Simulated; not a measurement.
A structure of Os 2H with hex-E stacking, 11 layers off equilibrium:

```yaml
crystal:
  lattice:
    - [2.75451, 0.00000, 0.00000]
    - [-1.37725, 2.38547, 0.00000]
    - [0.00000, 0.00000, 23.90708]
  atoms:
    - { symbol: Os, position: [0.00000, 0.00000, 0.00000] }
    - { symbol: Os, position: [0.33333, 0.66667, 0.09091] }
    - { symbol: Os, position: [0.00000, 0.00000, 0.18182] }
    - { symbol: Os, position: [0.33333, 0.66667, 0.27273] }
    - { symbol: Os, position: [0.00000, 0.00000, 0.36364] }
    - { symbol: Os, position: [0.33333, 0.66667, 0.45455] }
    - { symbol: Os, position: [0.00000, 0.00000, 0.54545] }
    - { symbol: Os, position: [0.33333, 0.66667, 0.63636] }
    - { symbol: Os, position: [0.00000, 0.00000, 0.72727] }
    - { symbol: Os, position: [0.33333, 0.66667, 0.81818] }
    - { symbol: Os, position: [0.66667, 0.33333, 0.90909] }
```

Level of theory: PBE (plane waves to 420 eV, PAW). Scalar-relativistic, without spin–orbit coupling. Its k-point mesh 27×27×4, Fermi–Dirac width 0.1 eV.

Problem. What forces act on the atoms (eV/Å, in the order given), and what is the pressure?

Solution. 
```tsv
atom	Fx	Fy	Fz
Os1	0.000	0.000	0.506
Os2	0.000	0.000	0.460
Os3	0.000	0.000	-0.197
Os4	0.000	0.000	0.002
Os5	0.000	0.000	0.086
Os6	0.000	0.000	-0.086
Os7	0.000	0.000	-0.002
Os8	0.000	0.000	0.197
Os9	0.000	0.000	-0.460
Os10	0.000	0.000	-0.506
Os11	0.000	0.000	0.000
```

Pressure: 0.70 GPa.
